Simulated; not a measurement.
# Carrier properties of Si (R-3m)

Input:

```xyz
2
Lattice="-0.0123 2.7074 2.7074 2.7074 -0.0123 2.7074 2.7074 2.7074 -0.0123" Properties=species:S:1:pos:R:3 pbc="T T T"
Si     1.3523     1.3523     1.3523
Si    -0.0017    -0.0017    -0.0017
```

Computed with PBEsol with spin-orbit coupling, rigid bands (plane waves, PAW). Condition of this run: uniaxial stress along [111] of 1 GPa (compression positive) (the target of the relaxation). Geometry: cell and atoms relaxed with PBEsol, then loaded as said.

```json
{
  "band_gap": "0.41 eV",
  "electron conductivity mass (300 K, dilute)": "0.28 mₑ",
  "hole conductivity mass (300 K, dilute)": "0.32 mₑ",
  "effective density of states N_c (300 K)": "3.2e19 cm⁻³",
  "effective density of states N_v (300 K)": "1.0e19 cm⁻³",
  "density_of_states_mass_electrons": "1.17 mₑ",
  "density_of_states_mass_holes": "0.55 mₑ",
  "Seebeck coefficient, n-type 1e19 cm⁻³, 300 K": "-311 μV/K",
  "best n-type power factor at 300 K for τ = 10 fs (along a cube axis x, y or z, not a principal axis under this stress; densities from 1e16 to 1e21 cm⁻³ tried, whether or not they can be reached)": "17.4 μW/(cm·K²) at 1e20 cm⁻³",
  "Seebeck coefficient, p-type 1e19 cm⁻³, 300 K": "297 μV/K",
  "best p-type power factor at 300 K for τ = 10 fs (along a cube axis x, y or z, not a principal axis under this stress; densities from 1e16 to 1e21 cm⁻³ tried, whether or not they can be reached)": "15.7 μW/(cm·K²) at 1e20 cm⁻³"
}
```

Rigid bands; masses and Seebeck coefficients take one relaxation time τ for all states and one kind of carrier; polarons and phonon drag are left out.
